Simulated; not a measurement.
Cell and atoms of amorphous Si24O48Ni:

```xyz
73
Lattice="10.2670 0.0000 0.0000 0.0000 10.2670 0.0000 0.0000 0.0000 10.2670" Properties=species:S:1:pos:R:3 pbc="T T T"
Si     8.9469     8.1709     2.5272
Si     8.5334     4.6899     7.5286
Si     4.7429     7.4995     5.2579
Si     6.7360     8.3694     0.5871
Si     5.5516     2.8531     0.8480
Si     0.3244     5.6923     2.9830
Si     7.8156     1.3090     5.1234
Si     2.7020     0.9133     4.7346
Si     2.7307     3.3510     9.7111
Si     6.1873     3.4184     6.2502
Si     5.3383     2.1156     3.7534
Si     6.5229     5.4164     9.8236
Si     4.1328     7.9164     2.0563
Si     0.1985     2.7992     4.0527
Si     9.0803     2.0480     8.9546
Si    10.0176     7.3052     6.9810
Si     2.5806     8.1641     7.3068
Si     3.9868     1.7872     7.5681
Si     3.5886     6.2067     9.6708
Si     1.5764     8.5789     3.1931
Si     7.7438     8.5704     5.2192
Si     0.5087     9.6187     8.7949
Si     6.2707     0.6023     9.3292
Si     0.2469     3.2485     1.1382
O      2.7144     2.4437     8.3534
O      8.9576     7.6439     5.7916
O      4.4309     7.6104     3.6303
O      9.2248     6.5617     2.7038
O      3.9882     1.1785     3.7425
O      1.9216     9.5530     7.9156
O      6.7089     6.7517     0.4285
O      9.2076     3.2424     7.8486
O     10.1676     0.8717     8.6306
O      2.7256     8.7666     2.0361
O      3.3970     1.1028     6.2208
O      1.6056     2.7484     0.4168
O      0.4719     4.8344     1.5621
O      2.0062     9.7032     4.3690
O      9.3034     2.8117     0.1292
O      7.0226     2.0125     6.3421
O      0.2558     4.4727     4.1214
O      3.8351     6.6836     0.9549
O      1.4277     6.8913     3.4019
O      5.0294     3.1123     7.4544
O      4.9441     0.7235     8.3675
O      4.4617     5.9920     5.6395
O      5.4395     8.7357     1.5185
O      1.3369     7.3677     6.5795
O      0.0777     9.0125     2.6961
O      3.1380     7.3769     8.6482
O      7.7194     5.3419     8.7706
O      6.5561     9.2692     9.5038
O      6.7374     1.2521     3.8720
O      7.4093     4.5364     6.3352
O      0.0251     2.3840     2.4887
O      6.5762     4.0408     0.4063
O      3.7491     8.4443     6.2151
O      5.0405     5.5968     9.0811
O      4.1629     3.1495     0.1175
O      6.2487     8.0917     5.6189
O      9.7956     8.3982     8.2016
O      2.5231     4.9706     9.5180
O      5.9868     1.3260     0.5047
O      7.6188     1.3545     8.8368
O      9.1660     2.1730     4.8096
O      7.8107     8.5507     3.6052
O      9.7472     5.7287     7.2835
O      5.3263     3.2984     4.8752
O      8.1432    10.0864     5.6706
O      8.2494     8.6557     1.1334
O      1.5634     2.0942     4.6194
O      5.3524     3.0011     2.4178
Ni     4.6602     5.0389     7.1210
```

Computed with PBE, scalar-relativistic without spin-orbit coupling (plane waves to 420 eV, PAW). In the spin-polarised cell the level spacing at the Fermi energy can part levels of unlike spin.

A CHGNet melt-quench gave the starting glass, which DFT then relaxed. O atoms were pushed apart under 1.9 Å during the dynamics, to hinder bonds among them. The hot cell started wider than the set density and was brought back towards it in steps. It is the lowest in DFT energy of 2 quenches. It is a model cell: composition and starting density were chosen by hand, and all elements were melted together. No dispersion term was used. Its density started from a set value of 2.27 and ended at 2.30 g/cm³. The simulated quench (nominally 400 K/ps over its main leg) is rapid and tends to freeze in more defects than a deposited or slowly cooled glass has. Values belong to this one cell and scatter from quench to quench. The volume was free in the relaxation, at fixed shape. Stress components on the final sampling reach 2.4 GPa.

Cut-offs for bonds: Si-Si 2.60 Å, Si-O 1.90 Å, Si-Ni 2.59 Å, O-O 1.58 Å, O-Ni 2.28 Å, Ni-Ni 2.73 Å. Two cations that share two anions don't count as bonded, nor two that share one unless they lie closer than Si-Si 2.38 Å, Si-Ni 2.51 Å, Ni-Ni 2.65 Å.

Problem. Give the coordination numbers, mean bond lengths and angles.

Solution. 
```json
{
 "Mean coordination of Si by anions": "3.96 (1 with 3, 23 with 4); 1 close contacts or bonds to cations besides",
 "Mean coordination of O": "2.04 (46 with 2, 2 with 3)",
 "Mean coordination of Ni by anions": "3.00 (1 with 3); 1 close contacts or bonds to cations besides",
 "Mean Si-O bond": "1.639 Å (spread 0.023 Å, 95 counted)",
 "Mean O-Ni bond": "1.945 Å (spread 0.127 Å, 3 counted)",
 "Bond angle at Si": "mean 109.1°, spread 8.3°",
 "Bond angle at O": "mean 137.7°, spread 15.6°",
 "Bond angle at Ni": "mean 102.5°, spread 30.0° (angles to the close Si neighbour are counted with those between O atoms)"
}
```

Problem. Which atoms depart from the most common coordination of their element?

Solution. Si10 has 5 (O68 1.63 Å, O40 1.64 Å, O54 1.66 Å, O44 1.70 Å, Ni73 2.39 Å); Si22 has 3 (O33 1.65 Å, O30 1.67 Å, O61 1.67 Å); O44 has 3 (Si18 1.69 Å, Si10 1.70 Å, Ni73 1.99 Å); O58 has 3 (Si12 1.67 Å, Si19 1.68 Å, Ni73 2.07 Å).

Problem. List the pairs of like atoms that count as bonded by the rules above.

Solution. There are none by these rules.
